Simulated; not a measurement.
The reference is CoGe₂ (space group Cmce, No. 64; a = 10.7569 Å, b = 5.5919 Å, c = 5.5901 Å; non-magnetic; a cell from a computed database, its experimental status unchecked).

Method: plane-wave PAW DFT at the PBEsol level (unnamed code 420 eV), no spin-orbit coupling.

Base values:

| Item | Result |
|---|---|
| Pressure | 0.0 GPa |
| Band gap | zero |

It is then changed as follows: an isotropic linear strain of +5.99 %, atoms relaxed at fixed cell.

Predict the new largest internal atomic displacement, energy relative to the base, pressure and band gap.

The largest internal atomic displacement amounts to 0.045 Å; the energy grows by 165 meV/atom; the pressure (mean of the normal stresses, compression positive) goes from zero to -16.6 GPa; the band gap stays zero.

Stability against distortions was not tested. Starting moments died away, wholly or in part, for the base; another magnetic solution may exist. The final runs are not spin-polarised.
